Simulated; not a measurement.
Output of an unnamed-code run (abridged):

```
WARN dft: RAYON_NUM_THREADS=1 ignored (pool sized by the plan → 1); use --threads N
Pseudopotentials: kind: paw
Pseudopotential: Os, paw, valence charge 16
Pseudopotential: O, paw, valence charge 6
Crystal: 6 atoms, lattice volume = 52.521 Å³
Basis set: ecut = 420 eV, 1049 PW (Γ), exchange–correlation on 60×60×40 points (8 copies of the dense FFT grid, shifted against one another)
Bands: 34, of which v1, the nominal top of the filled ones, is band 28 counted from 1 (27 counted from 0)
Symmetry: 16 space group operations
Space group: P42/mnm (ITA 136), of the structure as read, at distance tolerance 3.7e-5 Å
k-points: 105 of 768
PAW frozen core: Os, regenerated for the run's functional, and the local potential with it
PAW frozen core: O, regenerated for the run's functional, and the local potential with it
Initial density: superposition of atomic densities (neutral atoms: chi_scale 0, normalization atom), corrected by the library's trained network
Initial wavefunctions: pseudopotential atomic-orbital guess
Eigensolver: davidson
Functional: x = pbesol(κ = 0.804, μ = 0.12345679012345678), c = pbesol(β = 0.046)
SCF iter   1: F=—  HF=-24737.648766 eV  |F-HF|=—  |Δ(HF+E_count)|=         —  Δρ=2.45e-2  dr2=2.25e-1  ethr=1.77e-3  ⟨swp⟩=6.1  Hψ=14106  notcnv=0  defer=2
all-band conjugate gradients solve this SCF's bands
preconditioner: auto → Kerker (q_TF=auto, 2.758 Å⁻¹)
SCF iter   2: F=—  HF=-24737.604320 eV  |F-HF|=—  |Δ(HF+E_count)|=   4.44e-2  S|Δr|=    0.00e0  Δρ=9.56e-3  dr2=4.06e-2  ethr=4.02e-4  ⟨swp⟩=2.0  Hψ=4853  notcnv=0  defer=155
SCF iter   3: F=—  HF=-24737.594349 eV  |F-HF|=—  |Δ(HF+E_count)|=   9.97e-3  S|Δr|=    0.00e0  Δρ=1.81e-3  dr2=1.33e-3  ethr=7.25e-5  ⟨swp⟩=2.0  Hψ=5609  notcnv=0  defer=155
SCF iter   4: F=—  HF=-24737.594053 eV  |F-HF|=—  |Δ(HF+E_count)|=   2.95e-4  S|Δr|=    0.00e0  Δρ=2.64e-4  dr2=1.81e-5  ethr=2.38e-6  ⟨swp⟩=2.1  Hψ=5263  notcnv=0  defer=155
SCF iter   5: F=—  HF=-24737.593905 eV  |F-HF|=—  |Δ(HF+E_count)|=   1.48e-4  S|Δr|=    0.00e0  Δρ=6.07e-5  dr2=9.30e-7  ethr=3.23e-8  ⟨swp⟩=2.7  Hψ=6297  notcnv=0  defer=155
SCF iter   6: F=-24737.593906 eV  HF=-24737.593906 eV  |F-HF|=3.78e-10  |Δ(HF+E_count)|=   6.22e-7  S|Δr|=    0.00e0  Δρ=1.08e-5  dr2=7.15e-8  ethr=1.79e-10  ⟨swp⟩=9.0  Hψ=14721  notcnv=0
SCF 1 converged in 6 iterations: F = -24737.593906 eV  dr2 = 7.15e-8
SCF converged after 6 iterations
Stability not checked (fill_not_monotonic)
Free energy (F): -24737.593906 eV
Harris-Foulkes:  -24737.593906 eV  (|F-HF|=3.78e-10)
Internal energy: -24737.593310 eV  (E = F + TS)
E sigma→0 (E₀):  -24737.593707 eV
Entropy (-TS):   -0.000596 eV (-0.099 meV/atom)
Fermi energy:    19.519149 eV
--- Per-component energies (eV) ---
  E_band       = -196.985419
  E_kinetic    = 1867.354156
  E_local      = -3390.618243  (includes V_loc(G=0)·N_el)
  E_nonlocal   = 206.819127
  E_hartree    = 1323.112507
  E_xc         = -827.685135
  E_vxc        = -949.365695  (∫ρ·V_xc dr)
  E_paw        = -18378.271282  (= ΣΔE_a)
  E_vpaw       = -577.421556  (= ΣTr[D̂ρ^β])
  E_aug_tail   = 0.009765  (compensation charges beyond the density's cutoff)
  E_ewald      = -5538.951223
  E_core_change = 0.637018  (= ΣΔE_core)
  E_smearing   = -0.000596  (= −TS)
  E_closure    = -0.000000  (closes the sum)
  Σ components = -24737.593906   (vs F -24737.593906, Δ=0.00e0)
--- Forces (eV/Å), atoms counted from 1 ---
  atom   1  Os     0.00000000     0.00000000     0.00000000
  atom   2  Os    -0.00000000     0.00000000    -0.00000000
  atom   3  O     -2.32600441    -2.32600441     0.00000000
  atom   4  O     -2.32600441     2.32600441    -0.00000000
  atom   5  O      2.32600441    -2.32600441     0.00000000
  atom   6  O      2.32600441     2.32600441    -0.00000000
  max |Σ_I F_I| component: 4.44e-16 eV/Å
--- Stress (GPa, compression-positive) ---
       82.155356       0.000000       0.000000
        0.000000      82.155356       0.000000
        0.000000       0.000000     141.985580
  P = ⅓ Tr σ = 102.0988 GPa (1020.988 kbar)
  The stress holds the Pulay correction. Without it, at fixed plane waves, as pw.x and ABINIT print it: P = 101.1602 GPa
--- Band table (eV; the first three rows and the last of 105) ---
  k-point 0: bands = ["-67.7658", "-67.7582", "-27.6004", "-27.6004", "-27.4038", "-27.4038", "-27.2786", "-27.2296", "-4.2731", "-2.8399", "-0.8821", "-0.8821", "7.1533", "7.2856", "8.6279", "9.5768", "9.5768", "12.6386", "12.6386", "13.4080", [...]
  k-point 1: bands = ["-67.7638", "-67.7565", "-27.5935", "-27.5935", "-27.3995", "-27.3995", "-27.3223", "-27.2754", "-4.1429", "-2.7379", "-0.9873", "-0.9873", "7.3196", "7.4216", "8.7305", "9.5753", "9.5753", "12.7831", "12.7831", "12.9799", [...]
  k-point 2: bands = ["-67.7583", "-67.7517", "-27.5751", "-27.5751", "-27.4402", "-27.3992", "-27.3875", "-27.3875", "-3.7777", "-2.4641", "-1.2658", "-1.2658", "7.7994", "7.8028", "9.0358", "9.6034", "9.6034", "12.0271", "13.0785", "13.0785", [...]
  k-point 104: bands = ["-67.7339", "-67.7339", "-27.8927", "-27.8927", "-27.5044", "-27.5044", "-27.3362", "-27.3362", "-2.4225", "-2.4225", "-1.5684", "-1.5684", "9.1508", "9.1508", "9.4250", "9.4250", "10.3227", "10.3227", "11.8417", "11.8417", [...]
```

The structure:

```
CELL_PARAMETERS angstrom
      4.33659     0.00000     0.00000
      0.00000     4.33659     0.00000
      0.00000     0.00000     2.79278
ATOMIC_POSITIONS crystal
  Os 0.00000 0.00000 0.00000
  Os 0.50000 0.50000 0.50000
  O  0.30496 0.30496 0.00000
  O  0.80496 0.19504 0.50000
  O  0.19504 0.80496 0.50000
  O  0.69504 0.69504 0.00000
```

### Question
Write an input that gives this output.

### Answer
Other spellings and defaults could give the same log, and not every line can be read from it. The input that was run (DFT, PBEsol, plane waves, default PAW files made with PBE):

Unnamed-code input:
```yaml
# OsO2
crystal:
  lattice:
    - [4.336585, 0.000000, 0.000000]
    - [0.000000, 4.336585, 0.000000]
    - [0.000000, 0.000000, 2.792783]
  atoms:
    - { symbol: Os, position: [0.000000, 0.000000, 0.000000] }
    - { symbol: Os, position: [0.500000, 0.500000, 0.500000] }
    - { symbol: O, position: [0.304960, 0.304960, 0.000000] }
    - { symbol: O, position: [0.804960, 0.195040, 0.500000] }
    - { symbol: O, position: [0.195040, 0.804960, 0.500000] }
    - { symbol: O, position: [0.695040, 0.695040, 0.000000] }
basis:
  ecutwfc: 420.0
kpoints:
  mp_grid: { grid: [8, 8, 12] }
hamiltonian:
  xc: pbesol
  pseudopotentials: { kind: paw }
scf:
  occupations: { method: cold, width: 0.05 }
output:
  forces: true
  eigenvalues: true
  stress: true
```

The starting cell was generated: these elements placed on a structure prototype, without a prior relaxation; it need not be a known phase or ordering of this composition. Its lattice was rescaled by a random factor within 2.5 % of one. Spin-orbit coupling is off. Spin polarisation is off. With a pressure of about 102 GPa the cell is away from its equilibrium volume at this level. Forces in this geometry exceed 1 eV/Å. The unnamed code's pressure includes its estimate of the finite-basis (Pulay) stress. Without the estimate this run gives 101.16 GPa.

The unnamed code is a program for electronic structure.
